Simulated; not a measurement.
## Sr3SnO: element substitutions

Start from Sr3SnO in the anti-perovskite structure (space group Pm-3m, No. 221; a = 5.0919 Å).

Each row replaces one element on all its sites; cell and atoms are relaxed.

Level of theory: plane-wave PAW DFT at the PBEsol level (unnamed code 420 eV), no SOC.

```json
[
 {"case": "base", "shortest interatomic distance": "2.546 Å", "density": "5.00 g/cm³"},
 {"case": "O → Te", "shortest interatomic distance": "3.013 Å", "density": "3.86 g/cm³"},
 {"case": "Sn → Cr", "shortest interatomic distance": "2.579 Å", "density": "4.00 g/cm³"},
 {"case": "O → S", "shortest interatomic distance": "2.789 Å", "density": "3.96 g/cm³"}
]
```

No phonon test of stability was made. As relaxed here, Sr3SnTe, Sr3CrO and Sr3SnS are hypothetical phases, not in the database extracts checked. No Hubbard U is applied and the magnetic state is the run's own (Sr3CrO ferromagnetic); other magnetic orders, which need larger cells, were not tried and can change the gap. Spin-polarised in the final run: Sr3CrO; the other runs are not.
